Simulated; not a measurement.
Consider the surface energy of the Si16H4 slab, the mean of its two faces, with the listed reservoirs for the atoms in excess. Reaction: 16 Si (diamond) + 2 H2 (gas) → cell A.

Cell A: a slab of composition Si16H4 built on Si (diamond, Fd-3m) (100), with 12 atoms on that crystal's sites, 20 atoms, rectangular cell of 3.87 × 7.74 Å (29.9 Å²), symmetry P2/m, 12.2 Å thick under 16 Å of vacuum, in-plane vectors held at the crystal's; planes from bottom to top: H2 | Si2 × 8 | H2; foreign atoms: four times H bound to 1 Si at 1.50 Å; spin state with PBE: run without spin, k-point mesh 8×4×1.
```
HSi4
1.0
    3.86787     0.00000     0.00000
    0.00000     7.73573     0.00000
    0.00000     0.00000    27.93753
Si H
16 4
Direct
  0.00000   0.09086   0.66455
  0.00000   0.40227   0.66711
  0.50000   0.01539   0.62030
  0.50000   0.48537   0.62417
  0.50000   0.25716   0.56823
  0.50000   0.74517   0.57826
  0.00000   0.25696   0.52061
  0.00000   0.74301   0.52812
  0.00000   0.50699   0.47188
  0.00000   0.99304   0.47939
  0.50000   0.50483   0.42174
  0.50000   0.99284   0.43177
  0.50000   0.76463   0.37583
  0.50000   0.23461   0.37970
  0.00000   0.84773   0.33289
  0.00000   0.15914   0.33545
  0.00000   0.01715   0.71432
  0.00000   0.46505   0.71802
  0.00000   0.78495   0.28198
  0.00000   0.23285   0.28568
```

Reference: Si (diamond, Fd-3m), 4 atoms in the cell, a perfect crystal on lattice vectors that match the other cells', k-point mesh 8×4×11 on the run's own vectors.

Reference: an isolated H2 molecule (singlet) in a box of 11 × 11 × 13 Å.

All numbers come from an electronic-structure code, plane waves with PAW, the program's default PAW set, cutoff 420 eV, 500 eV for r2SCAN. The structures are at rest with PBE, within the held lattices; other levels are single points on them. HSE06 runs on coarser k-point meshes, mended by the PBE difference between the two meshes. Neutral cells; Fermi-Dirac smearing of at most 0.05 eV in the solids, energies taken to zero width. The lattices are those relaxed with PBE or held as stated, so at other levels the solids can be strained, which adds to the spread. Larger cells are relaxed from a start prepared with the learned potential CHGNet till forces fall under 0.03 eV/Å, which some starts already meet. A dispersion term (D3(BJ), or D4 for r2SCAN) was computed beside these levels and is taken off wherever the name lacks it. Static lattices, no vibrational contributions. No structure search was made; lower ones may exist. Values are for these cell sizes. Cell A has symmetry P2/m and got no random move, so less symmetric positions, which may lie lower, weren't tried.

Question: Estimate the value that PBE returns for this input.

Answer: 0.24 J/m², for 16 Si (diamond) + 2 H2 (gas) → cell A.

Question: How does the value move with the functional?

Answer: 
```tsv
Functional	value (J/m²)	less PBE
r2SCAN	0.30	0.06
HSE06	0.25	0.01
```

The levels span 0.06 J/m², from PBE (0.24) to r2SCAN (0.30).
